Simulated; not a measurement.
Subject: the surface energy of the Mg(0001) slab, the mean of its two faces. Reaction: 10 Mg (hcp) → cell A.

Cell A: a slab of Mg (hcp, P6₃/mmc) cut along (0001), 10 atoms, hexagonal cell of 3.19 Å (8.8 Å²), symmetry P-3m1 within 0.02 Å, 23.5 Å thick under 16 Å of vacuum, in-plane vectors held at the crystal's; planes from bottom to top: Mg × 10; all atoms within 0.5 Å of the crystal's sites, in a cell too small to show a reconstruction; spin state with PBE: run without spin, k-point mesh 16×16×1.
```
CELL_PARAMETERS angstrom
      3.19498     0.00000     0.00000
     -1.59749     2.76694     0.00000
      0.00000     0.00000    39.42334
ATOMIC_POSITIONS crystal
  Mg 0.33333 0.66667 0.20238
  Mg 0.66667 0.33333 0.26924
  Mg 0.33333 0.66667 0.33550
  Mg 0.66667 0.33333 0.40133
  Mg 0.33333 0.66667 0.46712
  Mg 0.66667 0.33333 0.53288
  Mg 0.33333 0.66667 0.59867
  Mg 0.66667 0.33333 0.66450
  Mg 0.33333 0.66667 0.73076
  Mg 0.66667 0.33333 0.79762
```

Reference: Mg (hcp, P6₃/mmc), 2 atoms in the cell, the relaxed perfect crystal repeated, atoms not moved again, k-point mesh 16×16×9 on the run's own vectors.

Computed with an electronic-structure code (plane waves, PAW), its PAW set soft_1, cutoff 420 eV, 500 eV for r2SCAN. The structures are at rest with PBE, within the held lattices; other levels are single points on them. Neutral cells; Fermi-Dirac smearing of at most 0.10 eV in the solids, energies taken to zero width. The lattices are those relaxed with PBE, so at other levels the solids can be strained, which adds to the spread. A dispersion term (D3(BJ), or D4 for r2SCAN) was computed beside these levels and is taken off wherever the name lacks it. No zero-point or thermal terms. Cells are local rest points, mostly with their start's symmetry. Values are for these cell sizes.

### Question
Predict the value from r2SCAN.

### Answer
0.60 J/m², for 10 Mg (hcp) → cell A.

### Question
List the value at the remaining levels and say how far they part.

### Answer
| Functional | value (J/m²) | less r2SCAN |
|---|---|---|
| PBE+D3(BJ) | 0.76 | 0.16 |

The levels shown span 0.16 J/m², from r2SCAN (0.60) to PBE+D3(BJ) (0.76).

The program is an electronic-structure code.
